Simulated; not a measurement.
(SrTiO3)4/(SrHfO3)4 cubic perovskite (001) superlattice on SrHfO3 -3.0% (SrHfO3 held in this type, which need not be the stable form; untilted and non-polar, as the cell's symmetry holds it, where a distortion can lie lower), space group P4/mmm.

The geometry comes from a PBE relaxation.

```yaml
crystal:
  lattice:
    - [4.02587, 0.00000, 0.00000]
    - [0.00000, 4.02587, 0.00000]
    - [0.00000, 0.00000, 32.38104]
  atoms:
    - { symbol: Sr, position: [0.00000, 0.00000, 0.00088] }
    - { symbol: O, position: [0.50000, 0.50000, 0.99971] }
    - { symbol: Ti, position: [0.50000, 0.50000, 0.05919] }
    - { symbol: O, position: [0.50000, 0.00000, 0.05938] }
    - { symbol: O, position: [0.00000, 0.50000, 0.05938] }
    - { symbol: Sr, position: [0.00000, 0.00000, 0.11996] }
    - { symbol: O, position: [0.50000, 0.50000, 0.11957] }
    - { symbol: Ti, position: [0.50000, 0.50000, 0.17947] }
    - { symbol: O, position: [0.50000, 0.00000, 0.17952] }
    - { symbol: O, position: [0.00000, 0.50000, 0.17952] }
    - { symbol: Sr, position: [0.00000, 0.00000, 0.23952] }
    - { symbol: O, position: [0.50000, 0.50000, 0.23952] }
    - { symbol: Ti, position: [0.50000, 0.50000, 0.29958] }
    - { symbol: O, position: [0.50000, 0.00000, 0.29953] }
    - { symbol: O, position: [0.00000, 0.50000, 0.29953] }
    - { symbol: Sr, position: [0.00000, 0.00000, 0.35909] }
    - { symbol: O, position: [0.50000, 0.50000, 0.35948] }
    - { symbol: Ti, position: [0.50000, 0.50000, 0.41986] }
    - { symbol: O, position: [0.50000, 0.00000, 0.41967] }
    - { symbol: O, position: [0.00000, 0.50000, 0.41967] }
    - { symbol: Sr, position: [0.00000, 0.00000, 0.47817] }
    - { symbol: O, position: [0.50000, 0.50000, 0.47934] }
    - { symbol: Hf, position: [0.50000, 0.50000, 0.54484] }
    - { symbol: O, position: [0.50000, 0.00000, 0.54468] }
    - { symbol: O, position: [0.00000, 0.50000, 0.54468] }
    - { symbol: Sr, position: [0.00000, 0.00000, 0.60914] }
    - { symbol: O, position: [0.50000, 0.50000, 0.60949] }
    - { symbol: Hf, position: [0.50000, 0.50000, 0.67456] }
    - { symbol: O, position: [0.50000, 0.00000, 0.67452] }
    - { symbol: O, position: [0.00000, 0.50000, 0.67452] }
    - { symbol: Sr, position: [0.00000, 0.00000, 0.73952] }
    - { symbol: O, position: [0.50000, 0.50000, 0.73952] }
    - { symbol: Hf, position: [0.50000, 0.50000, 0.80449] }
    - { symbol: O, position: [0.50000, 0.00000, 0.80453] }
    - { symbol: O, position: [0.00000, 0.50000, 0.80453] }
    - { symbol: Sr, position: [0.00000, 0.00000, 0.86991] }
    - { symbol: O, position: [0.50000, 0.50000, 0.86956] }
    - { symbol: Hf, position: [0.50000, 0.50000, 0.93420] }
    - { symbol: O, position: [0.50000, 0.00000, 0.93437] }
    - { symbol: O, position: [0.00000, 0.50000, 0.93437] }
```

All values below come from HSE06 (plane waves to 420 eV, PAW). Scalar-relativistic, without spin–orbit coupling; the runs are not spin-polarised. Its k-point mesh 4×4×1, Fermi–Dirac width 0.01 eV. HSE06 ran on meshes of its own (4×4×1); its edges and gaps are taken over the mesh and over extra points off it, mostly where PBE has its edges.

Q: List the levels next to the gap at (0.500, 0.500, 0.000) of this cell's own (folded) zone, from the top of the valence band (the table ends after a fixed count of bands, which can cut a degenerate set).

A: 
```json
[
 {"band": "v4", "E − E_v (eV)": "-0.044"},
 {"band": "v3", "E − E_v (eV)": "-0.004"},
 {"band": "v2", "E − E_v (eV)": "0.000"},
 {"band": "v1", "E − E_v (eV)": "0.000"},
 {"band": "c1", "E − E_v (eV)": "5.145"},
 {"band": "c2", "E − E_v (eV)": "5.145"},
 {"band": "c3", "E − E_v (eV)": "5.329"},
 {"band": "c4", "E − E_v (eV)": "5.329"}
]
```
